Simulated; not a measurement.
# HgI2 (P4₂/nmc, No. 137; start mp-568742): band gap by level of theory

This is a polymorph with 24 atoms in its cell, not the common red HgI2, which has the same space group but a smaller cell. No measured value is used here.

```csv
level (code),value (eV),cell (Å³/atom)
LDA,…,37.21
PBE,1.52,48.89
PBE-D3(BJ),1.22,40.05
PBE-D4,1.21,39.79
r²SCAN-D4,1.67,41.45
r²SCAN+rVV10,1.61,40.28
HSE06,…,43.18
```

### Question
What belongs in the gaps?

### Answer

- LDA, value (eV): 1.08
- HSE06, value (eV): 2.28

Computed values are for a static lattice. Levels without +SOC have no spin–orbit coupling; where heavier elements are present it shifts gaps, mostly down, and can invert bands.  LDA, PBE, PBE-D3(BJ), PBE-D4, r²SCAN-D4, r²SCAN+rVV10, HSE06: the gap is read on the k mesh or supercell of the run alone and can be too large. LDA, PBE, PBE-D3(BJ), PBE-D4, r²SCAN-D4, r²SCAN+rVV10: the relaxation could not lower the start's symmetry, so the cell can be a saddle point above a distorted one. Values are at the level's own relaxed cell; HSE06 at the r²SCAN cell. K meshes differ between the levels. The program's density-functional and Hartree–Fock values are scalar-relativistic unless marked +SOC, with PAW data made under PBE.

A start named mp-… is a Materials Project structure, which can be a computed phase never made.
